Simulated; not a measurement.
Terminations of the (001) face of MnP-type NiSi against the chemical potential of Ni. Δμ(Ni) runs from -1.01 eV (Si-rich) to 0 (Ni-rich), the widest span that the bulk's formation energy allows (other silicides, such as Ni₂Si on the Ni-rich side, form before its ends are reached and aren't considered here); reservoirs: fcc Ni, ferromagnetic, silicon. Values are surface energies in J/m², without vibrational terms. Labels give the top and bottom planes; other terminations than these are not in the comparison.

These are PBE (plane waves to 420 eV, PAW) values and carry that method's errors.

| Δμ(Ni) (eV) | Si / Si (stoichiometric) | Ni / Ni (excess 2 Ni) | Si / Si (excess 2 Si) |
|---|---|---|---|
| -1.01 | 1.86 | 2.84 | 1.68 |
| -0.81 | 1.86 | 2.66 | 1.87 |
| -0.60 | 1.86 | 2.47 | 2.05 |
| -0.40 | 1.86 | 2.29 | 2.24 |
| -0.20 | 1.86 | 2.10 | 2.42 |
| 0.00 | 1.86 | 1.92 | 2.61 |
